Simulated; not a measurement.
```
TiO2
1.0
    2.97372     0.00000     0.00000
   -1.48686     2.57531     0.00000
    0.00000     0.00000     4.53393
Ti O
1 2
Direct
  0.00000   0.00000   0.00000
  0.33333   0.66667   0.21317
  0.66667   0.33333   0.78683
```

No spin polarisation.

Calculations: PBE-D3(BJ), PAW, 420 eV (no spin-orbit coupling). Γ-centred 13×13×7 mesh, Fermi–Dirac width 0.05 eV.

Task: What is the computed gap character?

Result: Indirect, K–Γ (68 % along) → A.

Task: Predict the band gap.

Result: 2.51 eV.

Task: Predict the space group.

Result: P-3m1 (No. 164).

A substituted structure can be a hypothetical phase: it was relaxed in the symmetry of its start and not tested for stability. No spin polarisation for TiO2.
